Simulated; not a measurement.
The reference is Pt in the fcc (Cu type) structure (space group Fm-3m, No. 225; a = 3.9719 Å; relaxed with 0.1 eV smearing). Axes: x, y, z lie along the cube axes.

Calculations: unnamed code, PBE, PAW, cutoff 420 eV, no spin-orbit coupling, earlier PAW set.

One thing is altered: biaxial strain −4.03 %, plane normal [001], relaxed out of plane (Cartesian); in-plane vectors clamped, the third vector and the atoms free.

Question: Predict the new out-of-plane strain and energy relative to the base.

Answer: The out-of-plane strain comes out as +5.72 %; the energy increases by 45 meV/atom.

Stability against distortions was not tested. The final runs are not spin-polarised.
